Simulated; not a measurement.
A calculation on HgTe (P3₁21, No. 152, 6 atoms in the cell; start mp-358; a measured phase of this formula has another space group) returned lattice constant a 4.741 Å, lattice parameter c 10.403 Å.

### Question
Which level of theory produced these numbers?
A. PBEsol
B. PBE-D4
C. r²SCAN
D. PBE

### Answer
D, PBE

The others give: PBE-D4 4.521 Å, 10.245 Å; r²SCAN 4.676 Å, 10.384 Å; PBEsol 4.513 Å, 10.155 Å.

Unless a cell is named, each level is at its own relaxed cell (PBE 33.75, PBE-D4 30.22, PBEsol 29.85, r²SCAN 32.76 Å³/atom).

Caveats: the relaxation could not lower the start's symmetry, so the cell can be a saddle point above a distorted one (PBE-D4, PBE). The program's density-functional and Hartree–Fock values are scalar-relativistic unless marked +SOC, with PAW data made under PBE.

A start named mp-… is a Materials Project structure, which need not be a measured phase.
